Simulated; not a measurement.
The reference is Zr in the hcp (Mg type) structure (space group P6_3/mmc, No. 194; a = 3.230 Å, c = 5.179 Å; relaxed with 0.1 eV smearing). Axes: x lies along a and z along c of the hexagonal cell.

Level of theory: PBE (PAW; 420 eV plane waves; no spin-orbit coupling).

For the base:

The band gap is zero.

Perturbation: a pure shear with ε_xz = ε_zx = 0.0171; the atoms relax in the strained cell.

Estimate the effect on the stress.

The stress (xx, yy, zz, yz, xz, xy; compression positive) comes out as (0.0, -0.1, 0.0, 0.0, -0.9, 0.0) GPa.

What does the calculation give for the band gap after the change?

The band gap stays zero.

No phonon test of stability was made. All final runs are without spin polarisation.
